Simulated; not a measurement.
## CsPbBr3 under a change: biaxial strain +1.20 %, plane normal [001], relaxed out of plane

The reference is CsPbBr₃ in the cubic perovskite structure (space group Pm-3m, No. 221; a = 6.003 Å). Axes: x, y, z lie along the cube axes.

The change: biaxial strain +1.20 %, plane normal [001], relaxed out of plane (Cartesian); in-plane vectors clamped, the third vector and the atoms free.

Computed with an electronic-structure code, PBE, PAW, cutoff 420 eV, no spin-orbit coupling. Γ-centred 6×6×6 mesh, Fermi–Dirac width 0.05 eV.

| quantity | base | changed | shift |
|---|---|---|---|
| volume per atom | 43.26 Å³ | 44.14 Å³ | +0.88 Å³ |
| space group | Pm-3m (No. 221) | P4/mmm (No. 123) | – |
| shortest interatomic distance | 3.001 Å | 2.991 Å | -0.0109 Å |
| energy relative to the base (free energy F) | 0 meV/atom | +1.7 meV/atom | +1.7 meV/atom |
| band gap | 1.78 eV | 1.81 eV | +0.03 eV |
| gap character | – | direct at A | – |
| hole mass | 0.18 mₑ (at R) | 0.17 mₑ out of plane, 0.20 mₑ in plane (at R) | – |
| out-of-plane strain | – | -0.36 % | – |
| ratio −ε⊥/ε∥ | – | 0.30 | – |
| mean in-plane stress (compression positive) | – | -0.5 GPa | – |

Spin-orbit coupling, missing from the scalar runs, can matter with Pb. Effective masses come from finite differences of ±0.01 Å⁻¹. Stability against distortions was not tested. Many cubic perovskites are stable only at high temperature; tilts and polar distortions were not tested. This is not the structure that CsPbBr3 has at room temperature and ambient pressure. Labels are those of the standard path for the cell's own space group.
